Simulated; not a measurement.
# Ca, response to strain

Base system: Ca in the fcc (Cu type) structure (space group Fm-3m, No. 225; a = 5.456 Å; relaxed with 0.1 eV smearing). Axes: x, y, z lie along the cube axes.

Strains are applied to the cell and any free atomic positions relax; under biaxial strain the out-of-plane vector relaxes too.

The values are results of an electronic-structure code, PBEsol, PAW, cutoff 420 eV, without spin-orbit coupling, not measurements.

Notes on the quantities. energy relative to the base: free energy F.

| biaxial strain, plane normal [001], relaxed out of plane (%) | energy relative to the base (meV/atom) |
|---|---|
| -3 | 4.9 |
| -2.5 | 3.3 |
| -2 | 2.1 |
| -1.5 | 1.1 |
| -1 | 0.5 |
| -0.5 | ? |
| 0 | 0.0 |

Fit ΔE = Aε² + Bε³ (ε in %) to the rows shown and predict the withheld row.

Least squares on the printed values gives A = 0.462 and B = -0.027 meV/atom (largest residual 0.0 meV/atom); this predicts 0.1 meV/atom, and the run gives 0.1 meV/atom, in agreement.

Stability against distortions was not tested.
